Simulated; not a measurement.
Consider SnTe in the rock salt structure (space group Fm-3m, No. 225).

```
SnTe
1.0
    0.00000     3.20463     3.20463
    3.20463     0.00000     3.20463
    3.20463     3.20463     0.00000
Sn Te
1 1
Cartesian
  0.00000   0.00000   0.00000
  3.20463   3.20463   3.20463
```

Cartesian axes are those of the cell as printed.

All numbers come from PBE, PAW, 420 eV (no spin-orbit coupling).

It is then changed as follows: the cell is compressed by 3.00 % along z with no lateral relaxation; the atoms relax in the strained cell.

Q: Predict the stress tensor and what it implies for the stiffness.

A: Stress of the strained cell less that of the base (GPa, compression positive):
```
   0.08    0.00    0.00
   0.00    0.08    0.00
   0.00    0.00    4.17
```

Then −Δσ_ii/ε with ε = -0.0300 gives secant stiffness values (nonlinear terms included at this strain): C33 ≈ 139 GPa.

As a check, the harmonic strain energy −½ V₀ Δσ:ε is 13 meV/atom; the computed energy rise is 12 meV/atom.

No phonon test of stability was made.
